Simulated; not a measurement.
# Worked sum: energy of one form of C over another

This concerns the energy of one form of C over another. The value is E(A) − E(B), in meV per atom.

A: C (I4₁/amd), 4 atoms in the cell; this is a structure built by hand that this text hasn't matched to a measured one.
```
C
1.0
    0.00000    -2.53555     0.00000
    2.53555     0.00000     0.00000
   -1.26778     1.26778     4.32284
C
4
Direct
  0.16384   0.66384   0.32768
  0.41384   0.41384   0.82768
  0.58616   0.58616   0.17232
  0.33616   0.83616   0.67232
```

B: C (graphite, P6₃/mmc), 4 atoms in the cell. Conventional cell: a = 2.4650 Å, b = 2.4650 Å, c = 6.7419 Å, α = 90.00°, β = 90.00°, γ = 120.00°.

The program with PAW potentials; structures come from PBE+D3(BJ) relaxations, nuclei static, no net charge. The program runs with its default PAW set. Other levels take these structures, unless marked own geometry. The lattices are those relaxed with PBE+D3(BJ), so at other levels the solids can be strained, which adds to the spread. A dispersion term (D3(BJ), or D4 for r2SCAN) was computed beside these levels and is taken off wherever the name lacks it. No phonons were computed, so the higher form may be unstable once its symmetry is let go.

Total energies of the cells in eV, at zero smearing width. They compare only within one column; the weights balance every element.

| cell | atoms | weight | PBE | r2SCAN+D4 (own geometry) |
|---|---|---|---|---|
| A: C (I4₁/amd) | 4 | +1 | -1001.40152 | -1004.62515 |
| B: C (graphite) | 4 | −1 | -1003.71719 | -1006.97076 |

PBE: (-1001.40152) − (-1003.71719) = 2.316 eV; dividing by 4 atoms gives 579 meV/atom.

r2SCAN+D4 (own geometry): (-1004.62515) − (-1006.97076) = 2.346 eV; dividing by 4 atoms gives 586 meV/atom.

What follows from the PBE value: Against the thermal energy at 300 K, k_BT = 25.9 meV, the difference of 578.9 meV per atom is 22 k_BT. To turn the order at 1000 K, where k_BT = 86.2 meV, the higher one would need 6.7 k_B per atom more entropy.
